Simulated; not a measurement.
# The (10-11) surface of bulk 2H MoS2 in its 1x1 cell (cut with top plane Mo, bottom plane Mo), outermost plane spacing 0.54 Å in the ideal cut

These are PBE with D3(BJ) dispersion (plane waves to 420 eV, PAW) values and carry that method's errors.

Model: 30-atom slab, Mo10S20, 12.9 Å thick at the start, 8x2x1 mesh, Fermi-Dirac 0.025 eV, dipole correction, all atoms relaxed; held to the part of the start's symmetry that mesh and held atoms allow; no spin (no spin-polarised run to compare, though such a face may carry moments), no spin-orbit, no U. The slab shows no gap on its mesh.

The surface energy (mean of both faces) is 134 meV/Å² and the surface energy before relaxation comes out as 2.21 J/m². The work function of the top face is 4.57 eV. The ionisation potential (bulk valence edge below the top vacuum level) comes out as 4.35 eV and the energy released by relaxation is 0.29 eV. The cost is very roughly 29 core-minutes.
